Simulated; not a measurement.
What biaxial strain +1.06 %, plane normal [001], relaxed out of plane does to ZnTe

Take ZnTe in the zinc blende structure (space group F-43m, No. 216; a = 6.066 Å) as the base. Axes: x, y, z lie along the cube axes.

Perturbation: biaxial strain +1.06 %, plane normal [001], relaxed out of plane (Cartesian); in-plane vectors clamped, the third vector and the atoms free.

All numbers come from Kohn–Sham DFT with the PBEsol functional, run with PAW and 420 eV plane waves, no SOC, earlier PAW set. Γ-centred 9×9×9 mesh, Fermi–Dirac width 0.05 eV.

The volume per atom rises by 0.256 Å³ to 28.15 Å³ and the space group goes from F-43m (No. 216) to I-4m2 (No. 119). The shortest interatomic distance rises by 0.008 Å (2.627 Å → 2.635 Å) and the energy grows by 1.3 meV/atom. The pressure (mean of the normal stresses, compression positive) goes from zero to -0.45 GPa and the band gap decreases by 0.10 eV, from 1.23 eV to 1.13 eV. The gap character stays direct at Γ and the electron mass (principal values) becomes 0.081 mₑ (at Γ) (base: 0.083 mₑ (at Γ)). The valence-band top at Γ (three highest levels, from the VBM) goes from 0.00, 0.00, 0.00 eV to 0.00, -0.08, -0.08 eV and the out-of-plane strain comes out as -1.19 %. The ratio −ε⊥/ε∥ amounts to 1.12.

Final structure (turned so that z lies along the plane normal):

```
CELL_PARAMETERS angstrom
      4.33465     0.00000     0.00000
      0.00000     4.33465     0.00000
      2.16733    -2.16733     2.99683
ATOMIC_POSITIONS crystal
  Te 0.25000 0.25000 0.50000
  Zn 0.00000 0.00000 0.00000
```

With Te present, leaving out spin-orbit coupling can change the band edges. Masses are band curvatures over ±0.01 Å⁻¹ around the edge. One number stands for values within 4 % of each other. No phonon test of stability was made. Labels are those of the standard path for the cell's own space group.
